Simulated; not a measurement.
**Step by step: energy of the reaction between neutral defects in BP (zinc blende, F-43m)**

This concerns the energy of the reaction between neutral defects in BP (zinc blende, F-43m). Reaction: 63 BP (zinc blende) → cell A + cell B. Negative: the products are lower in energy.

A: a supercell of 64 sites of BP (zinc blende, F-43m) with one empty B site amid 4 P; an odd number of electrons; spin state with PBE: no moments.

B: a supercell of 64 sites of BP (zinc blende, F-43m) with one empty P site amid 4 B; an odd number of electrons; spin state with PBE: net moment 0.9 μB a cell.

Setting: static, neutral cells (PAW) whose structures rest at the PBE level. The program runs with its default PAW set. Other levels take these structures. The lattices are those relaxed with PBE, so at other levels the solids can be strained, which adds to the spread. Larger cells are relaxed from a start prepared with the learned potential CHGNet, on a coarser mesh till forces fall under 0.03 eV/Å, which some starts already meet. A dispersion term (D3(BJ), or D4 for r2SCAN) was computed beside these levels and is taken off wherever the name lacks it. Spin states are those reached from the starting moments, not proven ground states.

Total energies of the cells in eV, at zero smearing width. They compare only within one column; the weights balance every element.

```
cell              atoms  weight           PBE    PBE+D3(BJ)
----------------  -----  ------  ------------  ------------
A: BP:V_B            63      +1  -29038.36990  -29058.52673
B: BP:V_P            63      +1  -28436.93400  -28456.71418
BP (zinc blende)     64  −63/32  -29198.31033  -29218.87506
```

PBE: (-29038.36990) + (-28436.93400) − 63/32 × (-29198.31033) = 8.870 eV.

PBE+D3(BJ): (-29058.52673) + (-28456.71418) − 63/32 × (-29218.87506) = 9.419 eV.

What follows from the PBE value: Per mole of the reaction as written, 8.870 eV × 96.485 = 855.8 kJ.
